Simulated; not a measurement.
Take KF in the rock salt structure (space group Fm-3m, No. 225; a = 5.4208 Å) as the base. Axes: x, y, z lie along the cube axes.

Structures relaxed with plane-wave PAW DFT at the PBE level (unnamed code 420 eV), no spin-orbit coupling.

Base:

Simulated powder pattern, Cu Kα1, λ = 1.54056 Å (kinematic, ideal powder, no thermal factors, no anomalous dispersion; the 8 strongest lines at most, above 2 %, up to 2θ = 90°):

| 2θ (°) | I/Imax (%) | hkl |
|---|---|---|
| 28.50 | 23 | (111) |
| 33.02 | 100 | (200) |
| 47.40 | 62 | (220) |
| 56.24 | 9.4 | (311) |
| 58.98 | 19 | (222) |
| 69.28 | 8.0 | (400) |
| 78.91 | 21 | (420) |
| 88.24 | 16 | (422) |

After one change:

Simulated powder pattern, Cu Kα1, λ = 1.54056 Å (kinematic, ideal powder, no thermal factors, no anomalous dispersion; the 8 strongest lines at most, above 2 %, up to 2θ = 90°):

```json
[
 {"2θ (°)": "29.12", "I/Imax (%)": "23"},
 {"2θ (°)": "33.75", "I/Imax (%)": "100"},
 {"2θ (°)": "48.47", "I/Imax (%)": "61"},
 {"2θ (°)": "57.55", "I/Imax (%)": "9.3"},
 {"2θ (°)": "60.36", "I/Imax (%)": "19"},
 {"2θ (°)": "70.97", "I/Imax (%)": "7.9"},
 {"2θ (°)": "78.49", "I/Imax (%)": "4.0"},
 {"2θ (°)": "80.94", "I/Imax (%)": "21"}
]
```

### Question
Which of these changes matches the shifts?
A. isotropic strain −2.09 %
B. isotropic strain −5.94 %
C. isotropic strain +4.05 %
D. tensor shear ε_yz = +0.99 %

### Answer
A, isotropic strain −2.09 %. Its volume per atom is 18.69 Å³ against 19.91 Å³, and its space group is Fm-3m (No. 225).

No phonon test of stability was made.
